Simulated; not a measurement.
The parent structure is Ba in the bcc (W type) structure (space group Im-3m, No. 229; a = 5.0241 Å; relaxed with 0.1 eV smearing). Axes: x, y, z lie along the cube axes.

Computed with PBE (PAW; 420 eV plane waves; no SOC).

Strains are applied to the cell and any free atomic positions relax; under biaxial strain the out-of-plane vector relaxes too.

One change was made to it. Results:

| quantity | base | after |
|---|---|---|
| energy relative to the base (free energy F) | 0 meV/atom | +19 meV/atom |
| pressure (mean of the normal stresses, compression positive) | 0.0 GPa | 0.8 GPa |

Q: Name the change that was made.
(A) biaxial strain −4.36 %, plane normal [111], relaxed out of plane
(B) tensor shear ε_yz = +0.62 %
(C) tensor shear ε_yz = +0.65 %
(D) biaxial strain −4.84 %, plane normal [111], relaxed out of plane

A: A, biaxial strain −4.36 %, plane normal [111], relaxed out of plane. For comparison, the energy relative to the base in the other runs: biaxial strain −4.84 %, plane normal [111], relaxed out of plane gives +23 meV/atom; tensor shear ε_yz = +0.62 % gives +0.3 meV/atom; tensor shear ε_yz = +0.65 % gives +0.3 meV/atom.

No phonon test of stability was made.
